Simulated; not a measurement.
Start from TlGaO₂ (space group R-3m, No. 166; a = 3.0697 Å, c = 19.1510 Å (hexagonal axes); a hypothetical phase, not in the database extracts checked; layered, stacked along the Cartesian z axis). Axes: x lies along a and z along c of the hexagonal cell.

Calculations: PBEsol (PAW; 420 eV plane waves; no spin-orbit coupling).

Before the change:

- Volume per atom = 13.02 Å³

One thing is altered: tensile biaxial strain of 1.18 % in the plane normal to [001], as in epitaxy on a mismatched substrate; the out-of-plane cell vector and the atoms relax.

### Question
Predict the new volume per atom, energy relative to the base and valley order.

### Answer
The volume per atom goes up by 0.225 Å³, from 13.02 Å³ to 13.25 Å³; the energy increases by 3.2 meV/atom; the valley order (the lowest conduction-band minima on the path, energy above the VBM, named in the base's zone) is F (1/2, 0, 1/2) 0.02 eV; L (1/2, 0, 0) 1.11 eV; T (1/2, 1/2, 1/2) 1.15 eV.

Spin-orbit coupling, missing from the scalar runs, can matter with Tl. No phonon test of stability was made. The final runs are not spin-polarised. No dispersion term is included in the PBEsol runs.
